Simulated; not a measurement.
BeBr2 (Ibam, No. 72), treated with PBE (plane waves, PAW).

Settings: plane-wave cutoff 500 eV, scalar-relativistic PAW data made under PBE.

Computed at the level's own relaxed cell.

Task: Predict the equilibrium volume per atom.

Result: 
- equilibrium volume per atom: 35.66 Å³/atom

Note: the volume lies 33 % above that of the published cell; the cell has widely spaced layers and the level no dispersion term, so their spacing and the moduli can rest on weak binding.

Computed values are for the static lattice.

It cost about 5 core-minutes (a rough figure) of CPU time.
